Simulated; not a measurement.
A relaxation of the atoms of MnCuO2 (Cm, 4 atoms in the cell) with the program.

Method of the run: LDA (PW92)+U, default PAW files made with PBE (plane waves).

The change in words: one atom moved by 0.15 angstrom; relax: default → atoms; relax.f_tol: default → 0.2 eV/Å. Reference geometry:
```yaml
crystal:
  lattice:
    - [2.77368, -1.43915, 0.00000]
    - [2.77368, 1.43915, 0.00000]
    - [-1.41114, 0.00000, 5.67229]
  atoms:
    - { symbol: Mn, position: [0.00000, 0.00000, 0.00000], spin: 4.0 }
    - { symbol: Cu, position: [0.50000, 0.50000, 0.50000] }
    - { symbol: O, position: [0.59504, 0.59504, 0.82003] }
    - { symbol: O, position: [0.40496, 0.40496, 0.17997] }
```
(The spins are starting values, not results.)

Reference input (self-consistent single point, DFT, LDA (PW92)+U, plane waves, default PAW files made with PBE): basis.ecutwfc = 420 eV; kpoints.mp_grid.grid = 8 8 4; hamiltonian.xc = lda; hamiltonian.pseudopotentials = {kind: paw} (the program's default PAW files); hamiltonian.hubbard.sites = [{species: Mn, l: d, u_eff: 3.9}] eV; hamiltonian.hubbard.projectors = ortho-atomic; magnetization.spin_polarized = true; scf.occupations.method = gaussian; scf.occupations.width = 0.1 eV. This run's input differs from it in these lines:

```diff
@@ -6,3 +6,3 @@
   atoms:
-    - { symbol: Mn, position: [0.000000, 0.000000, 0.000000], spin: 4.0 }
+    - { symbol: Mn, position: [0.006727, 0.006727, 0.026444], spin: 4.0 }
     - { symbol: Cu, position: [0.500000, 0.500000, 0.500000] }
@@ -25,2 +25,4 @@
   occupations: { method: gaussian, width: 0.1 }
+relax:
+  f_tol: 0.2
 output:
```

Log, with long lists cut:

```
   [... SCF lines of the steps left out ...]
relax step   1: F+E_penalty+E_count = -11504.90775542 eV  Δ(F+E_penalty+E_count) = +0.000e0 eV  max|allowed force component| = 3.161e0 eV/Å  Δτ_max = 0.0000 Å  (13 SCF iters, dr2 threshold 1.00e-4 eV, accepted)
relax step   2: F+E_penalty+E_count = -11505.08534491 eV  Δ(F+E_penalty+E_count) = -1.776e-1 eV  max|allowed force component| = 1.651e0 eV/Å  Δτ_max = 0.0553 Å  (7 SCF iters, dr2 threshold 1.00e-4 eV, accepted)
relax step   3: F+E_penalty+E_count = -11505.13678493 eV  Δ(F+E_penalty+E_count) = -5.144e-2 eV  max|allowed force component| = 6.102e-1 eV/Å  Δτ_max = 0.0620 Å  (8 SCF iters, dr2 threshold 1.00e-4 eV, accepted)
relax step   4: F+E_penalty+E_count = -11505.15199071 eV  Δ(F+E_penalty+E_count) = -1.521e-2 eV  max|allowed force component| = 9.209e-2 eV/Å  Δτ_max = 0.0503 Å  (7 SCF iters, dr2 threshold 5.09e-5 eV, accepted)
relax step   5: F+E_penalty+E_count = -11505.15199922 eV  Δ(F+E_penalty+E_count) = -8.510e-6 eV  max|allowed force component| = 9.233e-2 eV/Å  Δτ_max = 0.0000 Å  (5 SCF iters, accepted)
the relaxation is at rest under the 2 symmetry operations that the run kept from its start: a minimum is not shown …
Stability not checked: this state was not tested for a lower state beside it, because too few of the mixer's solves of this state at the end of the SCF gave a …
Magnetization: 4.0000 μB (25.0000 up, 21.0000 down)
Absolute magnetization: 4.2628 μB (∫|ρ↑−ρ↓|, with the PAW one-centre terms)
Spin contamination: 0.1225 ħ² per cell (⟨S²⟩ above its minimum at these occupations)
   [... lines left out ...]
Free energy (F): -11505.151999 eV
Fermi energy:    11.001338 eV
Crystal: 4 atoms, lattice volume = 45.285 Å³
preconditioner: auto → Kerker (q_TF=auto, 2.735 Å⁻¹)
spin=Collinear: Kerker preconditioning applied to the charge; magnetization (m = ρ↑ − ρ↓) channel mixes plain (no charge-response kernel on spin).
spin-set hold released at iteration 4 (site moments contracting)
Absolute magnetization: 4.2628 μB (∫|ρ↑−ρ↓|, with the PAW one-centre terms)
Free energy (F): -11505.151999 eV
Fermi energy:    11.001338 eV
   [... lines left out ...]
  atoms:
    - { symbol: Mn, position: [0.001820180613109539, 0.0018201806131095217, 0.00660952232497668] }
    - { symbol: Cu, position: [0.5013546217147261, 0.5013546217147261, 0.5066097844652163] }
    - { symbol: O, position: [0.5992356167815998, 0.5992356167815998, 0.8242119750303677] }
    - { symbol: O, position: [0.4043165808905646, 0.4043165808905646, 0.18901271817943968] }
```

The run converged. 

Summary of the result:
| Quantity | Value |
|---|---|
| Free energy E − TS (on the zero of these files) | -11505.1520 eV |
| Pressure | -2.93 GPa |
| Largest force (vector length) | 0.093 eV/Å |
| Size of the cell's spin moment | 4.00 μB |
| Hubbard energy | 1.551 eV |
| Relaxation steps | 5 |

The starting cell comes from a database of computed structures (which also holds hypothetical and non-ambient phases and stackings), without a prior relaxation at this level. Its lattice was rescaled by up to half a per cent. For this run, on top of that: one atom moved by 0.15 angstrom. With one magnetic atom in the cell only a parallel order is possible. With U or open f shells several self-consistent states can exist. The program's pressure includes its estimate of the finite-basis (Pulay) stress. Without the estimate this run gives -3.68 GPa.

These are the values that this program gave, and no reference: magnets with a U can end in a higher state.

Cost on one core of a shared machine: roughly 2 min.

Keys are those of the program.
